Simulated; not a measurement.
Consider ZrSi2 (space group Cmcm, No. 63).

```
ZrSi2
1.0
    1.85222    -7.39608     0.00000
    1.85222     7.39608     0.00000
    0.00000     0.00000     3.67894
Si Zr
4 2
Cartesian
  1.85222  -6.60976   2.75920
  1.85222   6.60976   0.91973
  1.85222   3.70120   2.75920
  1.85222  -3.70120   0.91973
  1.85222  -1.55869   2.75920
  1.85222   1.55869   0.91973
```

Cartesian axes are those of the cell as printed.

Level of theory: PBE, PAW, 420 eV (spin-orbit coupling left out).

Strains are applied to the cell and any free atomic positions relax; under stress the whole cell relaxes.

One change was made to it. Results:

The energy grows by 14 meV/atom; the volume per atom falls by 0.25 Å³ (16.80 Å³ → 16.55 Å³); the band gap remains zero.

### Question
What was done to the base?
A) uniaxial strain ε_xx = +1.25 %
B) uniaxial stress, 8 GPa compression along z
C) uniaxial strain ε_yy = −3.61 %
D) uniaxial stress, 3 GPa tension along x

### Answer
B, uniaxial stress, 8 GPa compression along z. For comparison, the volume per atom in the other runs: uniaxial strain ε_xx = +1.25 % gives 17.01 Å³; uniaxial strain ε_yy = −3.61 % gives 16.19 Å³; uniaxial stress, 3 GPa tension along x gives 16.92 Å³.

Without a gap, meshes like the base's 13×13×13 leave anisotropic stresses uncertain by several tenths of a GPa, and small strain energies with them. Stability under load was not tested beyond the relaxation. All final runs are without spin polarisation.
